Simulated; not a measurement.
A structure of GaSe on GaSe (facing atoms over hollows or bridges) off equilibrium:

```xyz
8
Lattice="3.7709 0.0000 0.0000 -1.8855 3.2657 0.0000 0.0000 0.0000 30.9000" Properties=species:S:1:pos:R:3 pbc="T T T"
Se     1.8855     1.0886     9.0000
Ga     0.0000     2.1771    10.1700
Ga     0.0000     2.1771    12.6300
Se     1.8855     1.0886    13.8000
Se     1.2570     2.1771    17.1000
Ga    -0.6285     1.0886    18.2700
Ga    -0.6285     1.0886    20.7300
Se     1.2570     2.1771    21.9000
```

Computed with PBE+D3(BJ) (plane waves to 420 eV, PAW). Spin–orbit coupling is left out. Its k-point mesh 9×9×1, Fermi–Dirac width 0.01 eV. A dipole correction is on.

What forces act on the atoms (eV/Å, in the order given)?


| atom | Fx | Fy | Fz |
|---|---|---|---|
| Se1 | 0.001 | -0.002 | -0.080 |
| Ga2 | 0.002 | -0.006 | 0.175 |
| Ga3 | 0.004 | 0.011 | -0.178 |
| Se4 | 0.036 | -0.079 | 0.009 |
| Se5 | -0.036 | 0.079 | -0.009 |
| Ga6 | -0.004 | -0.011 | 0.178 |
| Ga7 | -0.002 | 0.006 | -0.175 |
| Se8 | -0.001 | 0.002 | 0.080 |
